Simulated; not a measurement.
## A self-consistent single point of a (001) slab of HfO2 (cut from a parent of space group no. 14; 24 atoms in the cell) with the program

Method: PBE, PAW files (plane waves).

The input file:

Input:
```yaml
crystal:
  lattice:
    - [5.001975, 0.000000, 0.000000]
    - [0.000000, 5.057413, 0.000000]
    - [0.000000, 0.000000, 23.967900]
  atoms:
    - { symbol: Hf, position: [0.239392, 0.458060, 0.382324] }
    - { symbol: Hf, position: [0.758630, 0.541940, 0.292057] }
    - { symbol: Hf, position: [0.672634, 0.958060, 0.400598] }
    - { symbol: Hf, position: [0.153395, 0.041940, 0.490865] }
    - { symbol: Hf, position: [0.067399, 0.458060, 0.599406] }
    - { symbol: Hf, position: [0.586637, 0.541940, 0.509139] }
    - { symbol: Hf, position: [0.500640, 0.958060, 0.617680] }
    - { symbol: Hf, position: [0.981402, 0.041940, 0.707943] }
    - { symbol: O, position: [0.364699, 0.742530, 0.441082] }
    - { symbol: O, position: [0.461330, 0.257470, 0.450382] }
    - { symbol: O, position: [0.547327, 0.242530, 0.341841] }
    - { symbol: O, position: [0.450695, 0.757470, 0.332541] }
    - { symbol: O, position: [0.093815, 0.330760, 0.303815] }
    - { symbol: O, position: [0.904207, 0.669240, 0.370566] }
    - { symbol: O, position: [0.818211, 0.830760, 0.479107] }
    - { symbol: O, position: [0.007819, 0.169240, 0.412356] }
    - { symbol: O, position: [0.192705, 0.742530, 0.658164] }
    - { symbol: O, position: [0.289337, 0.257470, 0.667459] }
    - { symbol: O, position: [0.375334, 0.242530, 0.558923] }
    - { symbol: O, position: [0.278702, 0.757470, 0.549623] }
    - { symbol: O, position: [0.921822, 0.330760, 0.520897] }
    - { symbol: O, position: [0.732214, 0.669240, 0.587648] }
    - { symbol: O, position: [0.646217, 0.830760, 0.696189] }
    - { symbol: O, position: [0.835825, 0.169240, 0.629434] }
kpoints:
  mp_grid:
    grid: [3, 3, 1]
hamiltonian:
  xc: pbe
  pseudopotentials:
    paw: { folder: ./paw }
    kind: paw
efield:
  axis: 3
  dipole_correction: true
scf:
  occupations:
    method: cold
    width: 0.2 eV
output:
  forces: true
  eigenvalues: true
```

Output, abridged:

```
WARN basis.ecutwfc = 420 eV, the default
WARN dft: RAYON_NUM_THREADS=1 ignored (pool sized by the plan → 1); use --threads N
Pseudopotentials: kind: paw
Pseudopotential: Hf, paw, valence charge 26
Pseudopotential: O, paw, valence charge 6
Crystal: 24 atoms, lattice volume = 606.317 Å³
Basis set: ecut = 420 eV, 11825 PW (Γ), exchange–correlation on 72×72×324 points (8 copies of the dense FFT grid, shifted against one another)
Bands: 183, of which v1, the nominal top of the filled ones, is band 152 counted from 1 (151 counted from 0)
Symmetry: 1 space group operations
k-points: 5 of 9 (time reversal used)
Initial density: superposition of atomic densities (neutral atoms: chi_scale 0, normalization atom)
Initial wavefunctions: pseudopotential atomic-orbital guess
Eigensolver: davidson
Functional: x = pbe(κ = 0.804, μ = 0.2195149727645171), c = pbe(β = 0.06672455060314922)
SCF iter   1: F=—  HF=-134928.597035 eV  |F-HF|=—  |Δ(HF+E_count)|=         —  Δρ=1.41e-1  dr2=1.45e2  ethr=3.10e-3  p=0.000 e·Å  D=1.90e-10 V/Å  ΔV_dip=-0.00 eV  dr2_dipole=1.65e-9  V_vac-E_F(+/−)=7.99/7.99 eV  ⟨swp⟩=5.2  Hψ=3374  notcnv=0
all-band conjugate gradients solve this SCF's bands
efield: sawtooth ramp at fractional position 0.9500 (placed from the atoms, in the widest stretch of the axis that holds none …
preconditioner: auto → Resta (q_TF=auto, 2.432 Å⁻¹)
SCF iter   2: F=—  HF=-134891.069785 eV  |F-HF|=—  |Δ(HF+E_count)|=    3.75e1  S|Δr|=   7.18e-2  Δρ=6.63e-2  dr2=1.54e1  ethr=3.10e-3  p=-0.000 e·Å  D=-9.16e-6 V/Å  ΔV_dip=0.00 eV  dr2_dipole=6.92e-10  V_vac-E_F(+/−)=2.72/2.71 eV  ⟨swp⟩=4.0  Hψ=2215 [...]
   [... lines left out ...]
SCF iter  18: F=—  HF=-134888.226183 eV  |F-HF|=—  |Δ(HF+E_count)|=   9.64e-6  S|Δr|=   4.09e-8  Δρ=1.16e-5  dr2=1.49e-6  ethr=1.56e-11  p=-0.000 e·Å  D=-3.47e-6 V/Å  ΔV_dip=0.00 eV  dr2_dipole=3.83e-11  V_vac-E_F(+/−)=2.27/2.27 eV  ⟨swp⟩=3.6  [...]
SCF iter  19: F=—  HF=-134888.226188 eV  |F-HF|=—  |Δ(HF+E_count)|=   5.55e-6  S|Δr|=   7.78e-9  Δρ=6.64e-6  dr2=4.21e-7  ethr=1.56e-11  p=-0.000 e·Å  D=-3.39e-6 V/Å  ΔV_dip=0.00 eV  dr2_dipole=4.83e-11  V_vac-E_F(+/−)=2.27/2.27 eV  ⟨swp⟩=3.0  [...]
SCF iter  20: F=—  HF=-134888.226193 eV  |F-HF|=—  |Δ(HF+E_count)|=   4.60e-6  S|Δr|=   1.29e-8  Δρ=3.35e-6  dr2=1.15e-7  ethr=1.56e-11  p=-0.000 e·Å  D=-4.13e-6 V/Å  ΔV_dip=0.00 eV  dr2_dipole=3.40e-14  V_vac-E_F(+/−)=2.28/2.28 eV  ⟨swp⟩=3.0  [...]
SCF iter  21: F=-134888.226194 eV  HF=-134888.226194 eV  |F-HF|=1.12e-8  |Δ(HF+E_count)|=   6.64e-7  S|Δr|=   5.39e-9  Δρ=9.49e-7  dr2=1.17e-8  ethr=1.56e-11  p=-0.000 e·Å  D=-4.05e-6 V/Å  ΔV_dip=0.00 eV  dr2_dipole=1.31e-11  [...]
SCF 1 converged in 21 iterations: F = -134888.226194 eV  dr2 = 1.17e-8
SCF converged after 21 iterations
Stability not checked (fill_not_monotonic)
Free energy (F): -134888.226194 eV
F+E_penalty+E_count: -134888.226194 eV  (lagrangian_ev)
Harris-Foulkes:  -134888.226194 eV  (|F-HF|=1.12e-8)
Internal energy: -134888.226194 eV  (E = F + TS)
E sigma→0 (E₀):  -134888.226194 eV
Fermi energy:    4.938391 eV
Smearing:        width narrowed from 0.2000 eV (input) to 0.1070 eV after iteration 15, whose occupations did not sum to the number of electrons (Fermi level …
Step filling:    the computed levels leave a gap of 0.8415 eV = 7.9 smearing widths
Dipole field:    D = -0.000007 V/Å  (p = -0.000023 e·Å, saw-weighted, corrected)
Work function:   Φ+ = 2.2761 eV   Φ− = 2.2760 eV
Levels:          The Fermi level and band energies are counted from a zero that moves with the ramp; work functions are not
--- Per-component energies (eV) ---
  E_band       = -3016.039491
  E_kinetic    = 5957.736727
  E_local      = -470526.428162  (includes V_loc(G=0)·N_el)
  E_nonlocal   = 1348.690420
  E_hartree    = 232454.326309
  E_xc         = -3278.424393
  E_vxc        = -3501.168294  (∫ρ·V_xc dr)
  E_paw        = -64204.524683  (= ΣΔE_a)
  E_vpaw       = -1203.609316  (= ΣTr[D̂ρ^β])
  E_aug_tail   = 0.012982  (compensation charges beyond the density's cutoff)
  E_efield     = 0.000000  (sawtooth field / dipole correction)
  E_vefield    = 0.000000  (∫n·V_field dr)
  E_ewald      = 163360.384607
  E_smearing   = 0.000000  (= −TS)
  E_closure    = -0.000000  (closes the sum)
  E_count      = -0.000000  (occupations off the electron count; not in F)
  Σ components = -134888.226194   (vs F -134888.226194, Δ=0.00e0)
--- Forces (eV/Å), atoms counted from 1 ---
   [... lines left out ...]
  atom  20  O     -0.33117697     0.00671147     0.01075632
  atom  21  O     -0.08494738    -0.10139440     0.03607073
  atom  22  O      0.14278772    -0.06398108    -0.05685857
  atom  23  O      2.59907124     1.44984034     2.24993488
  atom  24  O      0.29276527    -0.09387011     2.12359613
  max |Σ_I F_I| component: 5.38e-6 eV/Å
--- Band table (eV; the first three rows and the last of 5) ---
  k-point 0: bands = ["-57.7635", "-57.7634", "-55.9016", "-55.8866", "-55.8293", "-55.8280", "-55.7480", "-55.7478", "-26.6278", "-26.6278", "-26.5135", "-26.5134", "-26.1848", "-26.1847", "-25.0662", "-25.0280", "-24.9737", "-24.8806", "-24.8782", [...]
  k-point 1: bands = ["-57.7635", "-57.7634", "-55.8978", "-55.8903", "-55.8286", "-55.8279", "-55.7484", "-55.7483", "-26.6277", "-26.6276", "-26.5143", "-26.5143", "-26.1850", "-26.1849", "-24.9981", "-24.9652", "-24.9271", "-24.8742", "-24.8508", [...]
  k-point 2: bands = ["-57.7635", "-57.7634", "-55.8991", "-55.8881", "-55.8293", "-55.8285", "-55.7482", "-55.7480", "-26.6291", "-26.6291", "-26.5140", "-26.5139", "-26.1875", "-26.1874", "-25.0010", "-24.9865", "-24.9443", "-24.8905", "-24.8338", [...]
  k-point 4: bands = ["-57.7635", "-57.7634", "-55.8963", "-55.8908", "-55.8289", "-55.8285", "-55.7484", "-55.7483", "-26.6298", "-26.6294", "-26.5148", "-26.5148", "-26.1878", "-26.1875", "-25.0456", "-25.0121", "-24.9613", "-24.9407", "-24.8742", [...]
```

The run converged in 21 iterations.

The starting cell comes from a database of computed structures (which also holds hypothetical and non-ambient phases and stackings), without a prior relaxation at this level. The slab is cut from that crystal, and its faces are unrelaxed. Its lattice was rescaled in the plane by a random factor within 2.5 % of one. Spin-orbit coupling is off. Spin polarisation is off, though cut faces can carry moments; a gap of a slab can lie between surface states. Forces in this geometry exceed 1 eV/Å.

Cost on one core of a shared machine: roughly 3 min.
